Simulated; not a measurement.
Candidates (primitive cells; geometry: cell and atoms relaxed with r2SCAN):
A. monolayer SnSe₂, a = b = 3.835 Å, c = 19.100 Å, α = β = 90.00°, γ = 120.00°
B. monolayer SnSe in a hypothetical litharge-type structure (P4/nmm, not the known puckered layer), a = b = 5.094 Å, c = 18.796 Å, α = β = γ = 90.00°
C. monolayer As, a = 3.574 Å, b = 3.574 Å, c = 17.273 Å, α = 90.00°, β = 90.00°, γ = 120.00°
D. monolayer PtS$_{2}$, a = b = 3.538 Å, c = 18.793 Å, α = β = 90.00°, γ = 120.00°
E. monolayer SnO, a = b = 3.773 Å, c = 18.225 Å, α = β = γ = 90.00°

### Question
Rank these by electron conductivity mass (lowest first), as r2SCAN, rigid bands gives it.

### Answer
C (0.23 mₑ), A (0.33 mₑ), D (0.42 mₑ), E (1.06 mₑ), B (1.51 mₑ)

Masses are for dilute carriers at 300 K, harmonic means over directions unless an axis is named. Spin-orbit coupling is left out.

Model free-standing layer, not matched to a measured one here: monolayer PtS2, monolayer SnSe2. The missing spin-orbit coupling matters most for monolayer PtS2.
